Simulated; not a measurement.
**Alloy series in HfN**

The parent structure is HfN in the rock salt structure (space group Fm-3m, No. 225; a = 4.502 Å).

The other end (x = 1) is TaN in the rock salt structure (space group Fm-3m, No. 225): 10.47 Å³/atom, gap zero; this end may not be an ambient phase.

Ta replaces a fraction x of Hf; each row is one arrangement (x, atoms in the cell, starting space group or random), fully relaxed.

Levels (PAW): PBEsol (420 eV, no SOC); r2SCAN (500 eV, scalar-relativistic without spin-orbit coupling).

Pressures by level, all at the geometries relaxed with PBEsol:

```
case                            PBEsol   r2SCAN
-----------------------------  -------  -------
base                           0.0 GPa  4.6 GPa
x(Ta) = 0.5, 4 atoms, P4/mmm   0.0 GPa  5.1 GPa
x(Ta) = 0.75, 8 atoms, Cmmm    0.0 GPa  5.1 GPa
x(Ta) = 0.75, 8 atoms, I4/mmm  0.0 GPa  5.1 GPa
x(Ta) = 0.75, 8 atoms, Pmmm    0.0 GPa  5.1 GPa
```

Single points use the geometry relaxed with PBEsol. Their cutoffs differ, which shifts pressures a little. These are small ordered cells, not random alloys; other orderings at the same x differ. Whether these cells are dynamically stable was not tested. The final runs are not spin-polarised. An odd electron count without spin: HfTaN2, HfN and HfTa3N4. This is not the structure that TaN has at room temperature and ambient pressure.
